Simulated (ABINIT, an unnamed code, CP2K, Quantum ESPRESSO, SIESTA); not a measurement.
**One structure in several programs: TiPbO3 (Pm-3m, 5 atoms in the cell)**

Self-consistent single point.

```
TiPbO3
1.0
    3.95714     0.00000     0.00000
    0.00000     3.95714     0.00000
    0.00000     0.00000     3.95714
Ti Pb O
1 1 3
Direct
  0.50000   0.50000   0.50000
  0.00000   0.00000   0.00000
  0.50000   0.00000   0.50000
  0.00000   0.50000   0.50000
  0.50000   0.50000   0.00000
```

All programs got the same cell, k-point mesh and kind of occupations (some realise fixed ones as a very narrow smearing) (in the unnamed code's words: kpoints.mp_grid.grid = 7 7 7; scf.occupations.method = fixed); potentials, basis and cutoffs are each program's usual ones.

```json
[
 {"code": "CP2K", "model": "PBE, GPW, DZVP-MOLOPT-PBE-GTH basis, GTH-PBE potentials (POTENTIAL_UZH)", "pressure (GPa)": "2.94", "k-points": "172", "cutoff": "grid 600 Ry"},
 {"code": "Quantum ESPRESSO", "model": "PBE, PseudoDojo standard norm-conserving (PBE) pseudopotentials", "pressure (GPa)": "0.79", "k-points": "20", "cutoff": "85 Ry"},
 {"code": "unnamed code", "model": "PBE, PAW files", "pressure (GPa)": "0.89", "k-points": "20", "cutoff": "420 eV"},
 {"code": "ABINIT", "model": "PBE, norm-conserving pseudopotentials (PseudoDojo nc-sr-05 PBE standard)", "pressure (GPa)": "0.77", "k-points": "20", "cutoff": "42 Ha"},
 {"code": "SIESTA", "model": "GGA PBE, numerical atomic orbitals DZP, PseudoDojo PBE standard norm-conserving potentials (rewritten from UPF to PSML)", "pressure (GPa)": "-0.22", "k-points": "172", "cutoff": "grid 300 Ry"}
]
```

The spread over the programs that give each value: pressure within 3.16 GPa.

The starting cell comes from a database of computed structures (which also holds hypothetical and non-ambient phases and stackings), without a prior relaxation at this level. Its lattice was rescaled by a random factor within 2.5 % of one. On the unnamed code's run: Spin-orbit coupling is off. Spin polarisation is off, so a magnetic state, if there is one, cannot be reached.

Q: Why do the programs differ, and what cannot be compared?

A: Differences of this kind can come from the potentials, where these differ, and from what each basis and cutoff leave unconverged. The valence holds different numbers of electrons (CP2K 34, Quantum ESPRESSO 44, the unnamed code 44, ABINIT 44, SIESTA 44). The zero of total energies and Fermi levels follows the potentials and each program's conventions, so they are not compared here. CP2K and SIESTA use small atom-centred bases, whose incompleteness enters pressures, forces and empty levels differently from a plane-wave cutoff. The unnamed code's pressure is given at a fixed set of plane waves, as the other plane-wave codes print theirs; with its correction for the finite basis it is 1.25 GPa (the shift of 0.36 GPa shows how far the cutoff is from converged). The pressure of CP2K (cutoff grid 600 Ry) stands apart; its basis, cutoff or potentials may be behind it, which these runs do not show. The programs reduce the same mesh by symmetry to different extents, which changes the work and not the result.

Left out of this page: GPAW and FLEUR (not drawn, or without a comparable value).

Keys are those of the unnamed code.
